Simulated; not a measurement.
**Response to strain in ZrC**

Start from ZrC in the rock salt structure (space group Fm-3m, No. 225; relaxed with 0.1 eV smearing).

```
CELL_PARAMETERS angstrom
      0.00000     2.35441     2.35441
      2.35441     0.00000     2.35441
      2.35441     2.35441     0.00000
ATOMIC_POSITIONS crystal
  Zr 0.00000 0.00000 0.00000
  C  0.50000 0.50000 0.50000
```

Cartesian axes are those of the cell as printed.

Strains are applied to the cell and any free atomic positions relax; under biaxial strain the out-of-plane vector relaxes too.

Calculations: DFT with PBE, PAW potentials and a 420 eV plane-wave cutoff, no spin-orbit coupling.

Candidates:
(a) biaxial strain −0.42 %, plane normal [111], relaxed out of plane
(b) biaxial strain −2.50 %, plane normal [111], relaxed out of plane
(c) biaxial strain −0.83 %, plane normal [111], relaxed out of plane
(d) biaxial strain +1.67 %, plane normal [111], relaxed out of plane
(e) biaxial strain +2.08 %, plane normal [111], relaxed out of plane

Notes on the quantities. energy relative to the base: free energy F.

Order them by energy relative to the base, highest first.

(b) biaxial strain −2.50 %, plane normal [111], relaxed out of plane (+26 meV/atom), (e) biaxial strain +2.08 %, plane normal [111], relaxed out of plane (+16 meV/atom), (d) biaxial strain +1.67 %, plane normal [111], relaxed out of plane (+11 meV/atom), (c) biaxial strain −0.83 %, plane normal [111], relaxed out of plane (+2.7 meV/atom), (a) biaxial strain −0.42 %, plane normal [111], relaxed out of plane (+0.7 meV/atom)

Stability against distortions was not tested. The final runs are not spin-polarised.
